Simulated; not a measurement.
Take ZnF$_{2}$ in the rutile structure (space group P4_2/mnm, No. 136; a = 4.801 Å, c = 3.175 Å) as the base. Axes: x, y, z lie along a, b, c of the conventional cell.

The values are results of Kohn–Sham DFT with the PBE functional, run with PAW and 420 eV plane waves, without spin-orbit coupling, not measurements.

Strains are applied to the cell and any free atomic positions relax.

One change was made to it. Results:

| quantity | base | after |
|---|---|---|
| band gap | 3.52 eV | 3.47 eV |
| shortest interatomic distance | 3.906 bohr | 3.872 bohr |

**Question.** Which of these changes matches the shifts?
A. tensor shear ε_xz = +0.33 %
B. tensor shear ε_xz = +0.67 %
C. tensor shear ε_xz = +2.00 %

**Answer.** C, tensor shear ε_xz = +2.00 %. For comparison, the shortest interatomic distance in the other runs: tensor shear ε_xz = +0.33 % gives 3.903 bohr; tensor shear ε_xz = +0.67 % gives 3.898 bohr.

Stability against distortions was not tested.
